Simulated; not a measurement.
Take SiS2 (space group Ibam, No. 72; a = 5.803 Å, b = 9.892 Å, c = 5.546 Å; made of chains) as the base.

Calculations: r2SCAN, PAW, 500 eV (no spin-orbit coupling).

Base values:

- Gap between the host's bands: 3.31 eV

It is then changed as follows: 0.477 electrons added to each cell, a density of 3.0×10^21 cm⁻³, with a uniform compensating background at fixed cell and a 300 K Fermi–Dirac width.

Problem. What does the calculation give for the Fermi level from band edge after the change?

Solution. The Fermi level relative to the doped band's edge (positive inside the band; to 0.05 eV) comes out as +0.40 eV.

Problem. What does the calculation give for the gap between the host's bands after the change?

Solution. The gap between the host's bands drops by 0.10 eV (3.31 eV → 3.21 eV).

Problem. Predict the new largest internal atomic displacement.

Solution. The largest internal atomic displacement comes out as 0.024 Å.

Charged cell with a jellium background: band edges are those of the host's band count, energies are not comparable with the neutral cell, and many-body gap narrowing is missing. Stability against distortions was not tested. No dispersion term is included, though the crystal is made of layers, chains or molecules, so its spacings can come out too wide.
